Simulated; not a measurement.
Starting structure for Mg on the 1x1 (0001) surface of hexagonal WC (cut with top plane W), one in a 2x1 cell, started at the site 'over C at depth 1.4 Å'.

```xyz
15
Lattice="5.8441 0.0000 0.0000 -1.4610 2.5306 0.0000 0.0000 0.0000 28.0000" Properties=species:S:1:pos:R:3 pbc="T T T"
W      0.0000     0.0000     9.7753
W      2.9221     0.0000     9.7753
C      1.4610     0.8435    11.1335
C      4.3831     0.8435    11.1335
W      0.0000     0.0000    12.5749
W      2.9221     0.0000    12.5749
C      1.4610     0.8435    14.0000
C      4.3831     0.8435    14.0000
W      0.0000     0.0000    15.4251
W      2.9221     0.0000    15.4251
C      1.4610     0.8435    16.8665
C      4.3831     0.8435    16.8665
W      0.0000     0.0000    18.2247
W      2.9221     0.0000    18.2247
Mg     1.4610     0.8435    20.8447
```

Method: PBE (plane waves to 420 eV, PAW).

Set-up: 15 atoms, 8.4 Å thick at the start under the adsorbate (thin: gaps and levels are the slab's own); mesh 6x12x1; 0.1 eV smearing; dipole correction on; 6 atoms held, the rest relaxed; held to the start's symmetry, so lower structures may exist; no spin, no spin-orbit, no U, no dispersion correction. Held atoms (counted from 1): 1, 2, 3, 4, 5, 6.

Question: Which atoms move most when this structure relaxes, how far, and what energy is gained?

Answer: the energy falls by 0.13 eV. At the end it is bonded to 2 W. In PBE it is, or lies within 0.03 eV of, the lowest of the starts that converged. Moves over a fifth of the largest (Å, atoms counted from 1):

```json
[
 {"atom": "Mg15", "Δx": "0.68", "Δy": "0.39", "Δz": "-0.16"}
]
```

Path of the relaxation:

| step | E − E_final (eV) | largest force component (eV/Å) |
|---|---|---|
| 1 | 0.131 | 0.544 |
| 2 | 0.064 | 0.165 |
| 3 | 0.029 | 0.115 |
| 4 | 0.009 | 0.089 |
| 5 | 0.000 | 0.034 |
| 6 | 0.000 | 0.010 |
